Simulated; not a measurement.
# Cost and accuracy: interaction energy of the frozen layers of InSe on InSe (facing atoms over hollows or bridges), by plane-wave cutoff

Single points on one relaxed geometry. Cost is the processor time of all runs that the value needs, as a ratio to the cheapest row; the runs were made on one class of machine, shared with other work, so the ratios are rough and given to one figure. The usual setting is 420 eV.

Level: PBE+D3(BJ), plane waves and PAW. Spin–orbit coupling is left out.

Settings tried: 260 eV; 320 eV; 370 eV; 420 eV; 520 eV; 650 eV. The reference row is 650 eV, with -18.46 meV/Å².

Problem. Estimate the value and relative cost of each setting, and say which suffices for 0.20 meV/Å².

Solution. 
```json
[
 {"setting": "260 eV", "relative cost": "1", "interaction energy of the frozen layers (meV/Å²)": "-19.00"},
 {"setting": "320 eV", "relative cost": "1", "interaction energy of the frozen layers (meV/Å²)": "-18.48"},
 {"setting": "370 eV", "relative cost": "2", "interaction energy of the frozen layers (meV/Å²)": "-18.46"},
 {"setting": "420 eV", "relative cost": "2", "interaction energy of the frozen layers (meV/Å²)": "-18.46"},
 {"setting": "520 eV", "relative cost": "3", "interaction energy of the frozen layers (meV/Å²)": "-18.46"},
 {"setting": "650 eV", "relative cost": "4", "interaction energy of the frozen layers (meV/Å²)": "-18.46"}
]
```

Every row stays within 0.20 meV/Å² of the reference from 320 eV on (miss -0.02 meV/Å²), at a relative cost of 1 against 4.
